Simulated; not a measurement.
We look at the surface energy of the Pt(111) slab, the mean of its two faces. Reaction: 16 Pt (fcc) → cell A.

Cell A: a slab of Pt (fcc, Fm-3m) cut along (111), 16 atoms, hexagonal cell of 2.81 Å (6.8 Å²), symmetry P-3m1, 34.4 Å thick under 16 Å of vacuum, in-plane vectors held at the crystal's; planes from bottom to top: Pt × 16; all atoms within 0.5 Å of the crystal's sites, so no reconstruction; spin state with PBE: run without spin, k-point mesh 19×19×1.
```
CELL_PARAMETERS angstrom
      2.80863     0.00000     0.00000
      1.40432     2.43235     0.00000
      0.00000     0.00000    50.39856
ATOMIC_POSITIONS crystal
  Pt 0.00000 0.00000 0.15880
  Pt 0.33333 0.33333 0.20462
  Pt 0.66667 0.66667 0.24986
  Pt 0.00000 0.00000 0.29522
  Pt 0.33333 0.33333 0.34072
  Pt 0.66667 0.66667 0.38624
  Pt 0.00000 0.00000 0.43174
  Pt 0.33333 0.33333 0.47725
  Pt 0.66667 0.66667 0.52275
  Pt 0.00000 0.00000 0.56826
  Pt 0.33333 0.33333 0.61376
  Pt 0.66667 0.66667 0.65928
  Pt 0.00000 0.00000 0.70478
  Pt 0.33333 0.33333 0.75014
  Pt 0.66667 0.66667 0.79538
  Pt 0.00000 0.00000 0.84120
```

Reference: Pt (fcc, Fm-3m), 1 atom in the cell, a perfect crystal on lattice vectors that match the other cells', k-point mesh 19×19×20 on the run's own vectors.

All numbers come from an electronic-structure code, plane waves with PAW, the program's default PAW set, cutoff 420 eV, 500 eV for r2SCAN. The structures are at rest with PBE, within the held lattices; other levels are single points on them. Neutral cells; Fermi-Dirac smearing of at most 0.10 eV in the solids, energies taken to zero width. The lattices are those relaxed with PBE, so at other levels the solids can be strained, which adds to the spread. A dispersion term (D3(BJ), or D4 for r2SCAN) was computed beside these levels and is taken off wherever the name lacks it. No zero-point or thermal terms. No structure search was made; lower ones may exist. The runs are scalar-relativistic, without spin-orbit coupling. Values are for these cell sizes.

What value does r2SCAN give?

1.76 J/m², for 16 Pt (fcc) → cell A.

List the value at the remaining levels and say how far they part.


```json
[
 {"Method": "PBE+D3(BJ)", "value (J/m²)": "2.42", "less r2SCAN": "0.66"},
 {"Method": "r2SCAN+D4", "value (J/m²)": "2.06", "less r2SCAN": "0.30"}
]
```

The levels span 0.66 J/m², from r2SCAN (1.76) to PBE+D3(BJ) (2.42).
